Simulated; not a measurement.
## A computed series for ZrC: response to strain

The parent structure is ZrC in the rock salt structure (space group Fm-3m, No. 225; a = 4.669 Å; relaxed with 0.1 eV smearing). Axes: x, y, z lie along the cube axes.

Strains are applied to the cell and any free atomic positions relax; under biaxial strain the out-of-plane vector relaxes too.

Computed with DFT with PBEsol, PAW potentials and a 420 eV plane-wave cutoff, no spin-orbit coupling.

Candidates:
(a) biaxial strain +0.42 %, plane normal [111], relaxed out of plane
(b) biaxial strain −1.25 %, plane normal [111], relaxed out of plane
(c) biaxial strain −1.67 %, plane normal [111], relaxed out of plane
(d) biaxial strain −2.50 %, plane normal [111], relaxed out of plane
(e) biaxial strain +1.25 %, plane normal [111], relaxed out of plane

Notes on the quantities. in-plane stress: mean in-plane stress (compression positive).

Problem. Estimate the in-plane stress of each in GPa, and list them from the lowest to the highest.

Solution. (e) biaxial strain +1.25 %, plane normal [111], relaxed out of plane (-6.0 GPa), (a) biaxial strain +0.42 %, plane normal [111], relaxed out of plane (-2.1 GPa), (b) biaxial strain −1.25 %, plane normal [111], relaxed out of plane (+6.5 GPa), (c) biaxial strain −1.67 %, plane normal [111], relaxed out of plane (+8.8 GPa), (d) biaxial strain −2.50 %, plane normal [111], relaxed out of plane (+13.6 GPa)

No phonon test of stability was made. All final runs are without spin polarisation.
